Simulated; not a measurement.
Structures of equal composition on the (111) surface of silicon (Si plane on top): (√3x√3)R30° Sb adatom at H3; (√3x√3)R30° Sb adatom at T4. The slabs share one bottom face, and each structure is named by its start. These are constructed structures in small cells; real faces may alloy, dewet or reconstruct in larger ones, and not all known structures of the face are among them. Slabs of about 13 Å, Fermi-Dirac smearing of 0.025 eV. Bottom of the slabs: H caps. Relaxed from the named starts with such symmetry as they have, on meshes of like density; energies extrapolated to zero smearing; spin only where a row says so; no spin-orbit coupling, no U. Brackets mark spin-polarised runs, whose order is one that fits the cell. Where a second, spin-polarised start was run, the lower counts.

Level of theory: HSE06, at the PBE geometry (plane waves to 420 eV, PAW).

Rank these by energy per 1x1 cell (lowest first), as HSE06, at the PBE geometry gives it.

(√3x√3)R30° Sb adatom at T4 (0.000 eV, gap 1.66 eV on the mesh), (√3x√3)R30° Sb adatom at H3 (0.209 eV, gap 0.96 eV on the mesh)
